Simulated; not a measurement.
Take Cd in the hcp (Mg type) structure (space group P6_3/mmc, No. 194; a = 3.0294 Å, c = 5.7589 Å; relaxed with 0.1 eV smearing) as the base. Axes: x lies along a and z along c of the hexagonal cell.

Level of theory: Kohn–Sham DFT with the PBE functional, run with PAW and 420 eV plane waves, without spin-orbit coupling.

For the base:

The shortest interatomic distance comes out as 3.029 Å.

The change: a pure shear with ε_xz = ε_zx = 0.0114, atoms relaxed at fixed cell.

Problem. What happens to the stress, energy relative to the base and shortest interatomic distance?

Solution. The stress (xx, yy, zz, yz, xz, xy; compression positive) is (0.1, 0.0, 0.0, 0.0, -0.2, 0.0) GPa; the energy increases by 0.4 meV/atom; the shortest interatomic distance remains 3.029 Å.

The cells carry an imposed strain or load. No phonon test of stability was made.
